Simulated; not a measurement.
K2PtCl6 (model structure, started from the K2PtCl6 type, Fm-3m, No. 225, 9 atoms in the cell)

Method: PBEsol (plane waves, PAW).

Numerical settings: plane-wave cutoff 500 eV, 8×8×8 k mesh, Fermi–Dirac smearing 0.05 eV, scalar-relativistic PAW data made under PBE.

Cell (relaxed at this level):

```
CELL_PARAMETERS angstrom
      0.00000     4.86335     4.86335
      4.86335     0.00000     4.86335
      4.86335     4.86335     0.00000
ATOMIC_POSITIONS crystal
  K  0.25000 0.25000 0.25000
  K  0.75000 0.75000 0.75000
  Pt 0.00000 0.00000 0.00000
  Cl 0.76172 0.23828 0.23828
  Cl 0.23828 0.76172 0.76172
  Cl 0.23828 0.76172 0.23828
  Cl 0.76172 0.23828 0.76172
  Cl 0.23828 0.23828 0.76172
  Cl 0.76172 0.76172 0.23828
```

```
Item                            Value
--------  ---------------------------
band gap  1.69 eV (on the SCF k mesh)
```

Note: the relaxation could raise the start's symmetry but not lower it, so the cell can be a saddle point.

Spin–orbit coupling is not included.

The computed numbers hold no vibrational or temperature effects.

A model structure was made by putting elements into a prototype or built by hand; it is no filed structure, need not be a known phase, and can be a saddle point held by its symmetry.
